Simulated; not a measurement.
Results of HSE06 (PAW) for CrPbO3 (Pm-3m, No. 221; start mp-22364).

Settings: plane-wave cutoff 460 eV, 8×8×8 k mesh, Fermi–Dirac smearing 0.05 eV, spin-polarised start, scalar-relativistic PAW data made under PBE.

Cell (relaxed with PBEsol):

```yaml
crystal:
  lattice:
    - [3.82677, 0.00000, 0.00000]
    - [0.00000, 3.82677, 0.00000]
    - [0.00000, 0.00000, 3.82677]
  atoms:
    - { symbol: Cr, position: [0.00000, 0.00000, 0.00000] }
    - { symbol: Pb, position: [0.50000, 0.50000, 0.50000] }
    - { symbol: O, position: [0.00000, 0.00000, 0.50000] }
    - { symbol: O, position: [0.50000, 0.00000, 0.00000] }
    - { symbol: O, position: [0.00000, 0.50000, 0.00000] }
```

**Question.** Give the computed magnetic moment (largest site, within a sphere).

**Answer.** 
- magnetic moment (largest site, within a sphere): 2.02 μB

Note: the magnetic order was assumed, not searched for or taken from measurement; cell and atoms aren't relaxed at this level (pressure 1.7 GPa).

Moments are spin moments.

Spin–orbit coupling is not included; it can shift volumes and moduli of such heavy elements.

Computing time: very roughly 11 core-minutes.

A start named mp-… is a Materials Project structure, which can be a computed phase never made.

The program is a code for electronic structure.
